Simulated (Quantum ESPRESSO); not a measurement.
A zone-centre phonon calculation of SiC (F-43m, 2 atoms in the cell) with Quantum ESPRESSO.

Method: LDA (PZ), PSlibrary ultrasoft (LDA, nonlinear core correction, no semicore states) pseudopotentials (plane waves; Quantum ESPRESSO).

```
CELL_PARAMETERS angstrom
      0.00000     2.19090     2.19090
      2.19090     0.00000     2.19090
      2.19090     2.19090     0.00000
ATOMIC_POSITIONS crystal
  Si 0.00000 0.00000 0.00000
  C  0.25000 0.25000 0.25000
```

Reference input (self-consistent single point, DFT, LDA (PZ), plane waves, PSlibrary ultrasoft (LDA) pseudopotentials): ecutwfc = 50 Ry; ecutrho = 450 Ry; occupations = smearing; smearing = fd; degauss = 0.0036749 Ry; potentials = {Si: Si.pz-n-rrkjus_psl.1.0.0.UPF, C: C.pz-n-rrkjus_psl.1.0.0.UPF}; K_POINTS = automatic 10 10 10 0 0 0; conv_thr = 1e-08 Ry; mixing_beta = 0.7. This run's input differs from it in these lines:

```diff
@@ -13,8 +13,7 @@
  ecutrho = 450,
- occupations = 'smearing',
- smearing = 'fd',
- degauss = 0.0036749,
+ occupations = 'fixed',
+ nbnd = 12,
 /
 &ELECTRONS
- conv_thr = 1.0d-8,
+ conv_thr = 7.3e-13,
  mixing_beta = 0.7,
```

Step 2 (ph.x):

```fortran
phonons at the zone centre
&INPUTPH
 outdir = './work',
 tr2_ph = 1.0d-14,
 fildyn = 'dyn.G',
 epsil = .true.,
/
0.0 0.0 0.0
```

Step 3 (dynmat.x):

```fortran
&INPUT
 fildyn = 'dyn.G',
 asr = 'simple',
/
```

Output, abridged:

Output of step 1:

```
     Self-consistent Calculation

     iteration #  1     ecut=    50.00 Ry     beta= 0.70

     total energy              =     -23.65460905 Ry
     estimated scf accuracy    <       0.44734955 Ry

     iteration #  2     ecut=    50.00 Ry     beta= 0.70

     total energy              =     -23.78189092 Ry
     estimated scf accuracy    <       0.21199665 Ry

     iteration #  3     ecut=    50.00 Ry     beta= 0.70

     total energy              =     -23.82189567 Ry
     estimated scf accuracy    <       0.00118694 Ry

   [... 5 blocks of this kind left out ...]

     iteration #  9     ecut=    50.00 Ry     beta= 0.70

     total energy              =     -23.82240592 Ry
     estimated scf accuracy    <          4.8E-12 Ry

     iteration # 10     ecut=    50.00 Ry     beta= 0.70
     End of self-consistent calculation

     highest occupied, lowest unoccupied level (ev):     9.0316   10.3555

!    total energy              =     -23.82240592 Ry
     estimated scf accuracy    <          1.6E-14 Ry

     convergence has been achieved in  10 iterations

     Forces acting on atoms (cartesian axes, Ry/au):

     atom    1 type  1   force =     0.00000000   -0.00000000   -0.00000000
     atom    2 type  2   force =     0.00000000    0.00000000    0.00000000

     Total force =     0.000000     Total SCF correction =     0.000000

          total   stress  (Ry/bohr**3)                   (kbar)     P=      -72.50
  -0.00049283   0.00000000  -0.00000000          -72.50        0.00       -0.00
   0.00000000  -0.00049283   0.00000000            0.00      -72.50        0.00
  -0.00000000   0.00000000  -0.00049283           -0.00        0.00      -72.50

   JOB DONE.
```

Output of step 2:

```
     Reading xml data from directory:

     ./work/pwscf.save/

     G-vector sticks info
     --------------------
     sticks:   dense  smooth     PW     G-vecs:    dense   smooth      PW
     Sum        1069     475    151                22995     6855    1243

     Reading collected, re-writing distributed wavefunctions in ./work/

     Number and degeneracy of irreps per q-point
       N         xq(1)         xq(2)         xq(3)   N irreps
       1   0.000000000   0.000000000   0.000000000       2
        3   3

     Calculation of q =    0.0000000   0.0000000   0.0000000

     phonons at the zone centre

     bravais-lattice index     =            0
     lattice parameter (alat)  =       5.8551  a.u.
     unit-cell volume          =     141.9366 (a.u.)^3
   [... lines left out ...]
     Pseudo is Ultrasoft + core correction, Zval =  4.0
     Using radial grid of 1073 points,  4 beta functions with:
     Q(r) pseudized with 0 coefficients

     Mode symmetry, T_d (-43m)  point group:

     Electric field:
     Dielectric constant
     Born effective charges as d Force / d E

     Atomic displacements:
     There are    2 irreducible representations

     Representation     1      3 modes -  To be done

     Representation     2      3 modes -  To be done

     Alpha used in Ewald sum =   2.8000
     Electric Fields Calculation

      iter #   1   av.it.:   6.2
      thresh= 1.000E-02 alpha_mix =  0.700 |ddv_scf|^2 =  6.551E-08

      iter #   2   av.it.:  11.3
      thresh= 2.559E-05 alpha_mix =  0.700 |ddv_scf|^2 =  2.890E-06

   [... 5 blocks of this kind left out ...]

      iter #   8   av.it.:   9.5
      thresh= 1.465E-08 alpha_mix =  0.700 |ddv_scf|^2 =  2.336E-16

     End of electric fields calculation
          Dielectric constant in cartesian axis

          (       7.059970985       0.000000000       0.000000000 )
          (       0.000000000       7.059970985       0.000000000 )
          (       0.000000000       0.000000000       7.059970985 )

          Effective charges (d Force / dE) in cartesian axis without acoustic sum rule applied (asr)

           atom    1  Si    Mean Z*:        2.70768
      Ex  (        2.70768        0.00000       -0.00000 )
      Ey  (        0.00000        2.70768        0.00000 )
      Ez  (       -0.00000        0.00000        2.70768 )
           atom    2  C     Mean Z*:       -2.71412
      Ex  (       -2.71412        0.00000        0.00000 )
      Ey  (        0.00000       -2.71412        0.00000 )
      Ez  (        0.00000        0.00000       -2.71412 )

          Effective charges Sum: Mean:       -0.00645
   [... lines left out ...]
     freq (    3) =      -0.091197 [THz] =      -3.042013 [cm-1]
     freq (    4) =      23.015969 [THz] =     767.730090 [cm-1]
     freq (    5) =      23.015969 [THz] =     767.730090 [cm-1]
     freq (    6) =      23.015969 [THz] =     767.730090 [cm-1]
 **************************************************************************

     Mode symmetry, T_d (-43m)  point group:

     freq (   1-   3) =         -3.0  [cm-1]   --> T_2  G_15 P_4   I+R
     freq (   4-   6) =        767.7  [cm-1]   --> T_2  G_15 P_4   I+R
   JOB DONE.
```

Output of step 3:

```
     diagonalizing the dynamical matrix ...

 q =      0.00000000     0.00000000     0.00000000
 **************************************************************************
     freq (    1) =       0.000000 [THz] =       0.000000 [cm-1]
 (  0.000000   0.000000    -0.707107   0.000000     0.000000   0.000000   )
 (  0.000000   0.000000    -0.707107   0.000000     0.000000   0.000000   )
     freq (    2) =       0.000000 [THz] =       0.000000 [cm-1]
 ( -0.707107   0.000000     0.000000   0.000000     0.000000   0.000000   )
 ( -0.707107   0.000000     0.000000   0.000000     0.000000   0.000000   )
     freq (    3) =       0.000000 [THz] =       0.000000 [cm-1]
 (  0.000000   0.000000     0.000000   0.000000     0.707107   0.000000   )
 (  0.000000   0.000000     0.000000   0.000000     0.707107   0.000000   )
     freq (    4) =      23.016843 [THz] =     767.759256 [cm-1]
 (  0.000000   0.000000    -0.393216   0.000000     0.000000   0.000000   )
 (  0.000000   0.000000     0.919446   0.000000     0.000000   0.000000   )
     freq
     Polarizability (A^3 units)
     multiply by 0.331127 for Clausius-Mossotti correction
        10.142811    0.000000    0.000000
         0.000000   10.142811    0.000000
         0.000000    0.000000   10.142811

     IR activities are in (D/A)^2/amu units

# mode   [cm-1]    [THz]      IR
    1      0.00    0.0000    0.0000
    2      0.00    0.0000    0.0000
    3      0.00    0.0000    0.0000
    4    767.76   23.0168   20.1531
    5    767.76   23.0168   20.1531
    6    767.76   23.0168   20.1531

   JOB DONE.
```

The run converged in 10 iterations. 

Summary of the result:
```
Property                                                                                                   Value
----------------------------------------------------------------------------------------  ----------------------
Free energy E − TS                                                                                  -324.1203 eV
Top of the valence band (on the code's own zero)                                                         9.03 eV
Gap on the k-point mesh                                                                                  1.32 eV
Pressure                                                                                               -7.25 GPa
Zone-centre frequencies (cm⁻¹; negative means imaginary)                                  0, 0, 0, 768, 768, 768
ε∞ at this k-point mesh, which may be far from converged in small-gap cells (xx, yy, zz)        7.06, 7.06, 7.06
Born charges at this mesh (mean of the diagonal, e)                                             Si 2.71, C -2.71
```

The starting cell has typed, rounded lattice constants, without a prior relaxation at this level. Its lattice was rescaled by up to half a per cent. With a pressure of about -7 GPa the cell is away from its equilibrium volume at this level. The frequencies listed for the zone centre hold no LO-TO term.
